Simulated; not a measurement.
System: TeO2 (Pbca, No. 61). Method: r²SCAN (PAW).

Run with plane-wave cutoff 560 eV, 6×6×4 k mesh (along the axes of the cell as run), Fermi–Dirac smearing 0.01 eV, scalar-relativistic PAW data made under PBE.

Shape and atoms are relaxed at each volume.

Pressure at four volumes; x = ln(V/15.927 Å³). One pressure is withheld.

| V (Å³/atom) | x | P (GPa) |
|---|---|---|
| 15.290 | -0.0408 | 1.264 |
| 15.927 | 0.0000 | 0.004 |
| 16.245 | 0.0198 | -0.448 |
| 16.564 | 0.0392 | ? |

Pass a parabola P(x) through the three rows shown, estimate the bulk modulus and its pressure derivative near zero pressure, and predict the withheld pressure.

Slopes between the rows: (0.004 − (1.264))/(0.0000 − (-0.0408)) = -30.88 and (-0.448 − (0.004))/(0.0198 − (0.0000)) = -22.83 GPa. Their difference over the span 0.0606 is c = 8.05/0.0606 = 132.8 GPa, so P(x) = 1.264 + (-30.88)(x − (-0.0408)) + 132.8 (x − (-0.0408))(x − (0.0000)). At the middle row B = −dP/dx = −[-30.88 + 132.8 × 0.0408] = 25.5 GPa, and B′ = dB/dP = 2c/B = 10.4. At x = 0.0392 the parabola gives -0.790 GPa; the run gives -0.796 GPa. The Birch–Murnaghan fit to the energies at all volumes has B0 = 25.1 GPa and B′ = 10.5.

Spin–orbit coupling is not included.
